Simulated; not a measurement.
Unnamed-code run on Al2FeS4 (R3m, 7 atoms in the cell): self-consistent single point.

Method of the run: PBEsol-D3BJ-ATM, PAW files made with PBE (plane waves; the unnamed code).

```yaml
crystal:
  lattice:
    - [1.79625, 1.03707, 12.32131]
    - [-1.79625, 1.03707, 12.32131]
    - [0.00000, -2.07413, 12.32131]
  atoms:
    - { symbol: Al, position: [0.29818, 0.29818, 0.29818] }
    - { symbol: Al, position: [0.53286, 0.53286, 0.53286] }
    - { symbol: Fe, position: [0.06103, 0.06103, 0.06103], spin: 4.0 }
    - { symbol: S, position: [0.99665, 0.99665, 0.99665] }
    - { symbol: S, position: [0.17347, 0.17347, 0.17347] }
    - { symbol: S, position: [0.41725, 0.41725, 0.41725] }
    - { symbol: S, position: [0.59334, 0.59334, 0.59334] }
```
(The spins are starting values, not results.)

Reference input (self-consistent single point, DFT, PBEsol, plane waves, PAW files made with PBE): kpoints.mp_grid.grid = 7 7 7; hamiltonian.xc = pbesol; hamiltonian.pseudopotentials = {kind: paw} (the program's default PAW files); magnetization.spin_polarized = true; scf.occupations.method = gaussian; scf.occupations.width = 0.1 eV. This run's input differs from it in these lines:

```diff
@@ -18,2 +18,3 @@
   xc: pbesol
+  dispersion: d3bjatm
   pseudopotentials: { paw: { folder: ./paw }, kind: paw }
```

Output (repeated stretches shortened):

```
SCF iter   1: F=—  HF=-9044.600304 eV  |F-HF|=—  |Δ(HF+E_count)|=         —  Δρ=3.41e-2 (↑1.89e-2 ↓3.41e-2)  dr2=4.84e0  dr2_m=2.27e-1  M=3.671 μB ∫|m|=3.680 μB  β_m=0.30  ethr=3.10e-3  ⟨swp⟩=8.2  Hψ=14986  notcnv=0
Mixer restart at iter 1: flushing history
all-band conjugate gradients solve this SCF's bands
preconditioner: auto → Kerker (q_TF=auto, 2.273 Å⁻¹)
spin=Collinear: Kerker preconditioning applied to the charge; magnetization (m = ρ↑ − ρ↓) channel mixes plain (no charge-response kernel on spin).
   [... lines left out ...]
SCF iter  16: F=—  HF=-9044.600346 eV  |F-HF|=—  |Δ(HF+E_count)|=   1.05e-7  Δρ=2.87e-6 (↑1.41e-6 ↓2.87e-6)  dr2=4.85e-8  dr2_m=1.43e-9  M=3.098 μB ∫|m|=3.127 μB  β_m=1.00  ethr=9.44e-10  ⟨swp⟩=2.0  Hψ=3959  notcnv=0  defer=260
SCF iter  17: F=-9044.600346 eV  HF=-9044.600346 eV  |F-HF|=3.51e-9  |Δ(HF+E_count)|=   1.87e-8  Δρ=1.70e-6 (↑5.64e-7 ↓1.70e-6)  dr2=8.50e-9  dr2_m=7.81e-10  M=3.098 μB ∫|m|=3.127 μB  ethr=1.05e-10  ⟨swp⟩=12.1  Hψ=15377  notcnv=0
SCF 1 converged in 17 iterations: F = -9044.600346 eV  dr2 = 8.50e-9
Magnetization: 3.0976 μB (24.5488 up, 21.4512 down)
Absolute magnetization: 3.1269 μB (∫|ρ↑−ρ↓|, with the PAW one-centre terms)
Spin contamination: 0.0722 ħ² per cell (⟨S²⟩ above its minimum at these occupations)
Per-site moments (μB) at R_I (Å): [(0.0034369545252804666, 0.9834252653477296), (0.006863563758269495, 0.922176350171999), (2.577798342386023, 0.9240276950807225), (0.030561293494846452, 0.9816878299127643), (0.004622864170342224, [...]
Free energy (F): -9044.600346 eV
Internal energy: -9044.574780 eV  (E = F + TS)
E sigma→0 (E₀):  -9044.587563 eV
Entropy (-TS):   -0.025567 eV (-3.652 meV/atom)
Fermi energy:    7.323280 eV
--- Forces (eV/Å), atoms counted from 1 ---
  atom   1  Al     0.00000000    -0.00000000    -0.10977358
   [... lines left out ...]
  atom   7  S      0.00000000     0.00000000     0.08421075
--- Stress (GPa, compression-positive) ---
       -5.058107       0.000000       0.000000
        0.000000      -5.058107       0.000000
        0.000000       0.000000      -4.317775
  P = ⅓ Tr σ = -4.8113 GPa (-48.113 kbar)
  The stress holds the Pulay correction. Without it, at fixed plane waves, as pw.x and ABINIT print it: P = -4.8457 GPa
```

The run converged in 17 iterations. Against the reference run the pressure goes from -2.91 to -4.81 GPa, the largest force hardly changes (0.350 to 0.359 eV/Å) and the size of the net moment stays at 0.44 μB/atom.

The starting cell comes from a database of computed structures (which also holds hypothetical and non-ambient phases and stackings), without a prior relaxation at this level. Its lattice was rescaled by a random factor within 2.5 % of one. With one magnetic atom in the cell only a parallel order is possible. With a pressure of about -5 GPa the cell is away from its equilibrium volume at this level. The unnamed code's pressure includes its estimate of the finite-basis (Pulay) stress.

Cost on one core of a shared machine: roughly 30 s.

Keys are those of the unnamed code.
